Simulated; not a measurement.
Starting geometry of a relaxation of a model of amorphous Hf18O33N2, as a machine-learned potential (CHGNet) left it. It is a model cell: composition and starting density were chosen by hand, and all elements were melted together.

```
Hf18N2O33
1.0
    8.80429     0.00000     0.00000
    0.00000     8.80429     0.00000
    0.00000     0.00000     8.80429
Hf O N
18 33 2
Cartesian
  8.04534   6.52149   4.31444
  1.56992   8.78864   3.79402
  4.52689   1.43078   2.02281
  4.06840   3.91115   8.63594
  0.90370   4.79372   8.68333
  2.06284   5.46248   5.56984
  2.16326   3.60649   3.07089
  1.25813   1.54546   0.73334
  3.22169   6.93331   1.43320
  5.48285   0.49353   7.21104
  6.93153   8.20579   1.48491
  5.42209   3.90232   5.06336
  2.16179   1.80814   6.40104
  6.18217   6.02164   7.55013
  7.18067   4.18536   1.88090
  4.51004   7.47458   4.58090
  0.35926   7.70588   7.56193
  7.41902   1.23512   4.38304
  7.14445   6.14180   2.47617
  0.27850   3.54224   1.49642
  2.60581   4.95607   1.51009
  7.01729   3.38723   3.81759
  1.70833   0.37190   7.79431
  8.47419   8.25354   3.16232
  6.51622   1.10727   2.58481
  3.18073   0.36481   5.03550
  0.74717   5.14761   3.93663
  8.45868   0.44603   0.70919
  5.56622   3.26117   1.16880
  4.11307   2.85395   3.55704
  0.87500   7.40911   5.38829
  2.67202   4.87065   7.50548
  1.26354   1.83004   2.92649
  6.51820   8.19719   4.83585
  0.38095   5.71326   6.92942
  7.56428   5.05294   8.79562
  2.67819   0.18388   1.70897
  6.71311   5.57136   5.51576
  4.71786   7.54678   6.68372
  4.73163   5.95488   0.26386
  5.36427   4.16199   7.09433
  0.43685   1.16102   5.28508
  1.36554   6.83930   0.32138
  3.93293   1.98070   7.38361
  4.91602   7.90145   2.50308
  6.18807   1.86235   5.82502
  2.65950   7.07861   3.40373
  1.08324   2.84195   7.90554
  2.10887   3.45840   5.18878
  5.38457   0.53250   0.38961
  3.06484   2.60279   1.12026
  4.03465   5.48589   4.81229
  7.13435   7.84311   7.95112
```

Computed with PBE, scalar-relativistic without spin-orbit coupling (plane waves to 420 eV, PAW). Sampling: the zone centre alone; Fermi-Dirac width 0.02 eV; no spin polarisation. The cell may change its shape at fixed volume.

Neighbours within Hf-Hf 3.34 Å, Hf-O 2.56 Å, Hf-N 2.71 Å, O-O 1.58 Å, O-N 1.64 Å, N-N 1.70 Å count as bonded. Two cations that share two anions don't count as bonded, nor two that share one unless they lie closer than Hf-Hf 3.25 Å.

What does the relaxation do?

The energy falls by 22 meV/atom in 14 steps, and the largest force component goes from 0.44 to 0.027 eV/Å. Self-consistency was reached. Stress components of up to 1.7 GPa stay. Mean coordination at one set of cut-offs (metal atoms count anions alone where O, N, F or Cl are present): Hf 6.22 to 6.33, O 3.18 to 3.24, N 3.50 to 3.50.

Which 6 atoms move most, and how (Å, apart from the cell's own change and a common shift)?


| atom | dx | dy | dz |
|---|---|---|---|
| O38 | -0.30 | 0.20 | -0.20 |
| Hf3 | -0.15 | -0.27 | 0.12 |
| O29 | 0.15 | 0.24 | -0.01 |
| O35 | -0.25 | 0.07 | -0.05 |
| Hf16 | 0.05 | -0.26 | -0.01 |
| N52 | -0.17 | -0.18 | -0.09 |
